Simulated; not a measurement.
**Step by step: formation energy of CsC16 (P3m1) from the elements**

Consider the formation energy of CsC16 (P3m1) from the elements. Reaction: Cs (bcc) + 16 C (graphite) → CsC16 (P3m1). Negative: the products are lower in energy. The value is per atom of the solid.

CsC16 (P3m1), 17 atoms in the cell; this is a cell from a database of computed structures that this text hasn't matched to a measured one. Conventional cell: a = b = 4.946 Å, c = 9.454 Å, α = β = 90.00°, γ = 120.00°.

Method: PAW, neutral cells at 0 K with nuclei at rest, on structures from PBE+D3(BJ). The program runs with its default PAW set. Other levels take these structures. The lattices are those relaxed with PBE+D3(BJ), so at other levels the solids can be strained, which adds to the spread. Larger cells are relaxed on a coarser mesh till forces fall under 0.03 eV/Å, which some starts already meet. A dispersion term (D3(BJ), or D4 for r2SCAN) was computed beside these levels and is taken off wherever the name lacks it. The runs are scalar-relativistic, without spin-orbit coupling.

Total energies of the cells in eV, at zero smearing width. They compare only within one column; the weights balance every element.

```tsv
cell	atoms	weight	PBE	RPBE
CsC16 (P3m1)	17	+1	-9686.24846	-9716.41426
Cs (bcc)	1	−1	-5670.76172	-5680.40067
C (graphite)	4	−4	-1003.71719	-1008.87576
```

PBE: (-9686.24846) − (-5670.76172) − 4 × (-1003.71719) = -0.618 eV; dividing by 17 atoms gives -0.04 eV/atom.

RPBE: (-9716.41426) − (-5680.40067) − 4 × (-1008.87576) = -0.511 eV; dividing by 17 atoms gives -0.03 eV/atom.

What follows from the PBE value: The cell of 17 atoms holds one formula unit of CsC16, so the -0.618 eV before the division is the formation energy per formula unit. Neither PBE nor RPBE describes the long-range dispersion that helps bind graphite's layers, so both values leave out its part.
